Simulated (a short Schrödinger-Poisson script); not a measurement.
Structure: MOS inversion layer, ZrO2 on p-type Si(100), at 150 K.

From the gate side: 8.1 nm ZrO2; 840 nm Si, acceptors 2.6e17 cm⁻³.

The device is made up for the run: typed textbook-type constants, with dimensions and the other settings drawn at random. ZrO2: permittivity 25, conduction-band edge (eV) 1.45, gap (eV) 5.7, electron mass (mₑ) 0.3. Si: permittivity 11.7, conduction-band edge (eV) 0, gap (eV) 1.124, Nv at 300 K (cm⁻³) 3.1e19.

Channel valleys (confinement mass, in-plane density-of-states mass, number): Δ2 0.916, 0.19, 2; Δ4 0.19, 0.417, 4. At the gate the conduction-band edge of layer 1 lies 1.63 eV − eVg above the Fermi level of the channel; the field vanishes at the back. Gaps are held at their typed values at every temperature. Mesh 0.03 nm at interfaces.

Solved with a short Schrödinger-Poisson script written for these runs: 1D Poisson equation in equilibrium, electrons quantum, Hartree (BenDaniel-Duke, 12 states a valley, the channel's in-plane mass for all, wave functions ending at the dielectric), parabolic valleys, classical holes, full ionisation, no traps, pinning or gate leakage.

```csv
Vg (V),electrons (cm⁻²),C (μF/cm²),Δ2 E0 (meV from the Fermi level),Δ4 E0 (meV from the Fermi level)
0.3,1.12e10,0.251,68.4,120.2
0.35,1.65e11,1.04,33.2,86.3
0.4,5.68e11,1.55,15.9,71.1
0.45,1.08e12,1.74,6.0,63.4
0.5,1.63e12,1.83,-1.2,58.5
0.55,2.21e12,1.89,-7.1,54.9
0.6,2.80e12,1.93,-12.2,51.9
0.65,3.41e12,1.96,-16.9,49.4
0.7,4.02e12,1.98,-21.3,47.1
0.75,4.64e12,2.00,-25.5,45.1
0.8,5.27e12,2.01,-29.6,43.1
0.85,5.90e12,2.03,-33.5,41.3
0.9,6.53e12,2.04,-37.3,39.5
0.95,7.17e12,2.05,-41.1,37.8
1,7.81e12,2.06,-44.8,36.2
```

Gate voltages with under 1e9 electrons/cm² are left out.

Q: At Vg = 1 V the lowest Δ2 subband lies at -44.8 meV from the Fermi level. How many electrons does it hold, and what share of all?

A: The two-dimensional density of states is g m/(πħ²) = 1.59e11 cm⁻² meV⁻¹ (both spins), kT = 12.9 meV, so n = D kT ln(1 + exp(−E/kT)) = 7.17e12 cm⁻², 0.92 of the 7.81e12 cm⁻² in all.

Q: Compare the slope of the sheet density between 0.9 and 1 V with the geometric capacitance of the layers between gate and channel.

A: q Δn/ΔV = 2.05 μF/cm²; ε0/Σ(t/ε) = 2.73 μF/cm². The ratio is 0.75: the channel acts as a further capacitance in series.
